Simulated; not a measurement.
Base system: AgBr in the rock salt structure (space group Fm-3m, No. 225; a = 5.841 Å).

Computed with PBE (PAW; 420 eV plane waves; scalar-relativistic without spin-orbit coupling).

For the base:

The volume per atom is 24.91 Å³.

It is then changed as follows: full substitution Ag → B; the structure is relaxed again.

Tabulated Pauling electronegativity and covalent radius: Ag 1.93, 1.45 Å; B 2.04, 0.84 Å.

Estimate the effect on the volume per atom.

The volume per atom falls by 6.18 Å³ to 18.73 Å³.

Stability against distortions was not tested. As relaxed here, BBr is a hypothetical phase, not in the database extracts checked.
